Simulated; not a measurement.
Consider BaTe in the rock salt structure (space group Fm-3m, No. 225).

```yaml
crystal:
  lattice:
    - [0.00000, 3.53221, 3.53221]
    - [3.53221, 0.00000, 3.53221]
    - [3.53221, 3.53221, 0.00000]
  atoms:
    - { symbol: Ba, position: [0.00000, 0.00000, 0.00000] }
    - { symbol: Te, position: [0.50000, 0.50000, 0.50000] }
```

Cartesian axes are those of the cell as printed.

Calculations: DFT with PBE, PAW potentials and a 420 eV plane-wave cutoff, without spin-orbit coupling.

One thing is altered: the cell is compressed by 2.50 % along z with no lateral relaxation; the atoms relax in the strained cell.

Task: Predict the stress tensor and what it implies for the stiffness.

Result: Stress of the strained cell less that of the base (GPa, compression positive):
```
   0.25    0.00    0.00
   0.00    0.25    0.00
   0.00    0.00    1.98
```

Then −Δσ_ii/ε with ε = -0.0250 gives secant stiffness values (nonlinear terms included at this strain): C33 ≈ 79 GPa.

As a check, the harmonic strain energy −½ V₀ Δσ:ε is 6.8 meV/atom; the computed energy rise is 6.4 meV/atom.

Stability against distortions was not tested.
